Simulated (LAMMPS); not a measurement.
Symmetric tilt boundaries about [001] in Ni (fcc) at 0 K, each the lowest of many starting structures.

All values are model results, not measurements: classical force field (static), pair style meam, file MoCoNiVFeAlCr_2nn.meam (LAMMPS).

```csv
rotation (°),energy,Σ,excess volume,plane
22.6,1.45 J/m²,13,0.28 Å,(510)
28.1,1.47 J/m²,17,0.32 Å,(410)
36.9,1.40 J/m²,5,0.36 Å,(310)
53.1,1.39 J/m²,5,0.44 Å,(210)
67.4,1.26 J/m²,13,0.33 Å,(320)
```
